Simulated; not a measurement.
Cost and result by functional for the surface energy of the (100) surface of TiAl3 in its 1x1 cell (cut with top plane 3 Al + Ti, bottom plane 3 Al + Ti), outermost plane spacing 1.92 Å in the ideal cut, in the program (plane waves, PAW). Single points on the PBE structure, on one kind of machine; costs are rough ratios of the slab run's core time (references not counted) to the cheapest single point. r2SCAN's cost holds its higher cutoff (500 against 420 eV). Differences are taken against r2SCAN for comparison alone: no measured value is at hand, so the table doesn't rank accuracy.

Slab: 24 atoms, Al18Ti6, 9.6 Å thick at the start (thin: gaps and levels are the slab's own); k 10x5x1, smearing 0.1 eV, dipole-corrected; all atoms relaxed; held to the start's symmetry, so lower structures may exist; no spin, no spin-orbit, no U. These notes are the PBE run's.

| functional | relative cost | surface energy (J/m²) | less r2SCAN (J/m²) |
|---|---|---|---|
| LDA | 1 | 2.06 | 0.09 |
| PBEsol | 1 | 1.99 | 0.02 |
| RPBE | 1 | 1.67 | -0.30 |
| r2SCAN | 2 | 1.97 | 0.00 |
| PBE (the relaxed run's value) | – | 1.80 | -0.17 |

The values span 0.39 J/m², while the single points' costs differ by a factor of roughly 2. Differences are of unrounded values.

The program is a quantum-chemistry and plane-wave code.
